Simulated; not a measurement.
NiAs-type NiSb was calculated with PBE (plane waves, PAW).

Settings: plane-wave cutoff 520 eV, 18×18×12 k mesh (along the axes of the cell as run), Fermi–Dirac smearing of 0.067 eV (set automatically), no spin polarisation, scalar-relativistic PAW data made under PBE.

Computed at the level's own relaxed cell.

Elastic tensor (GPa, Voigt notation, ions relaxed):

```
  171.5    88.0    77.4     0.0     0.0     0.0
   88.0   171.5    77.4     0.0     0.0     0.0
   77.4    77.4   176.9     0.0     0.0     0.0
    0.0     0.0     0.0    59.0     0.0     0.0
    0.0     0.0     0.0     0.0    59.0     0.0
    0.0     0.0     0.0     0.0     0.0    41.7
```

Task: Work out the Voigt, Reuss and Hill averages of the bulk and shear moduli, Young's modulus and Poisson's ratio from the printed constants.

Result: K_V = [C11 + C22 + C33 + 2(C12 + C13 + C23)]/9 = [519.9 + 2 × 242.8]/9 = 111.7 GPa. G_V = [519.9 − 242.8 + 3 × 159.7]/15 = 50.4 GPa. From the compliances S = C⁻¹, K_R = 111.7 and G_R = 49.2 GPa. Hill means: K = 111.7, G = 49.8 GPa. E = 9KG/(3K + G) = 130 GPa, ν = (3K − 2G)/(6K + 2G) = 0.31, K/G = 2.24.
